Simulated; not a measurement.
# (Si,Ge) alloys, diamond start, 54-atom cells

Cells and atoms relaxed. Order is of the mixed sites (0 random, negative unlike neighbours favoured); cells of high symmetry are ordered arrangements. Sheared cells and those that changed their type are left out. Enthalpies are against end members in the diamond type.

The numbers are results of PBE (plane waves to 420 eV, PAW), not measurements. Spin–orbit coupling is left out; PBE gaps are too small against experiment.

```json
[
 {"site fractions": "Si 0.185, Ge 0.815", "space group": "P1", "order in the first shell": "-0.04", "volume (Å³/atom)": "(withheld)", "mixing enthalpy (meV a site of the first mixed sublattice)": "12", "PBE gap (eV)": "(withheld)"},
 {"site fractions": "Si 0.315, Ge 0.685", "space group": "P1", "order in the first shell": "+0.06", "volume (Å³/atom)": "22.64", "mixing enthalpy (meV a site of the first mixed sublattice)": "16", "PBE gap (eV)": "0.36"},
 {"site fractions": "Si 0.667, Ge 0.333", "space group": "P1", "order in the first shell": "+0.08", "volume (Å³/atom)": "21.44", "mixing enthalpy (meV a site of the first mixed sublattice)": "15", "PBE gap (eV)": "0.55"}
]
```

Problem. What belongs in the gaps?

Solution. 
- Si 0.185, Ge 0.815, PBE gap (eV): 0.16
- Si 0.185, Ge 0.815, volume (Å³/atom): 23.13
